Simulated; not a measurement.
```
CELL_PARAMETERS angstrom
      0.11730     4.81897     6.44878
      4.80817     0.30490     6.29287
      5.44474     5.21896    -0.23160
ATOMIC_POSITIONS crystal
  Sn 0.39149 0.31119 0.39426
  Si 0.33332 0.35613 0.85596
  Ge 0.54163 0.69196 0.39273
  Sn 0.43306 0.87310 0.82009
  Ge 0.81975 0.29907 0.61531
  Si 0.95009 0.42163 0.76196
  Si 0.82300 0.89658 0.42503
  C  0.79613 0.97296 0.94688
  Ge 0.14056 0.35593 0.19950
  C  0.26206 0.26048 0.72536
  Ge 0.26442 0.76815 0.23882
  Sn 0.14914 0.81339 0.72551
  Sn 0.84722 0.29343 0.18448
  C  0.64669 0.18202 0.83988
  Si 0.81925 0.76709 0.19449
  C  0.78220 0.73690 0.67975
```

Values marked by level come from PBE (plane waves to 420 eV, PAW); PBE with spin-orbit coupling (plane waves to 420 eV, PAW); HSE06 (plane waves to 420 eV, PAW). Geometries and values that name no level are of the first. Values not marked SOC have no spin–orbit coupling. Its k-point mesh 4×4×4, Fermi–Dirac width 0.01 eV. HSE06 ran on meshes of its own (3×3×3); its edges and gaps are taken over the mesh and over extra points off it, mostly where PBE has its edges.

**Question.** Give the composition and order of this alloy cell, and its volume, bond lengths and gap.

**Answer.** A 16-atom cell of (C,Si,Ge,Sn) started in the diamond structure, site fractions C 0.250, Si 0.250, Ge 0.250, Sn 0.250, short-range order 0.00 among the nearest mixed sites of the first mixed sublattice (0 is random, a negative value favours unlike neighbours), space group P1 at the end, its cell sheared by up to 12° against the end member's.
The volume per atom is 19.86 Å³. The Ge–Sn bonds (within 1.22 times the sum of covalent radii) is 2.890 Å on average, from 2.707 to 3.115 (8), the C–Si bonds (within 1.22 times the sum of covalent radii) is 1.850 Å on average, from 1.803 to 1.888 (6) and the Si–Sn bonds (within 1.22 times the sum of covalent radii) is 2.808 Å on average, from 2.674 to 2.956 (4). The C–Sn bonds (within 1.22 times the sum of covalent radii) is 2.269 Å on average, from 2.182 to 2.393 (4) and the check of the structure type is not passed: over a tenth of the atoms count other neighbours than the ideal type within 1.2 times their shortest bond (scaled by covalent radii), so no mixing enthalpy is given. The PBE gap is closed: the bands overlap by about 0.9 eV. The HSE06 gap (3×3×3 mesh) is closed and the PBE+SOC gap is closed too, with an overlap of about 0.9 eV.
